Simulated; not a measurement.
Seebeck coefficient (μV/K, mean over directions) of n-type SnO$_{2}$ (P4_2/mnm) against carrier density, PBEsol, rigid bands. Computed gap 0.92 eV; densities at which minority carriers matter at this gap, or further valleys turn the trend, are left out. Conductivity mass 0.190 mₑ (harmonic mean over directions), N_c = 2.0e18 cm⁻³ at 300 K.

```tsv
electron density	300 K	500 K
1e16 cm⁻³	___	-739
1e17 cm⁻³	-473	-540
1e18 cm⁻³	-278	-344
3e18 cm⁻³	-191	-253
1e19 cm⁻³	-110	-161
3e19 cm⁻³	-59	-94
1e20 cm⁻³	___	-48
3e20 cm⁻³	___	-26
1e21 cm⁻³	-9	-14
```

Question: Some entries are withheld; supply them.

Answer: 
- 1e16 cm⁻³, 300 K: -671
- 1e20 cm⁻³, 300 K: -29
- 3e20 cm⁻³, 300 K: -16

Rigid bands with a gap fixed in temperature, one relaxation time for all states, no polarons or phonon drag, and whether or not such doping can be reached. Spin-orbit coupling is left out.
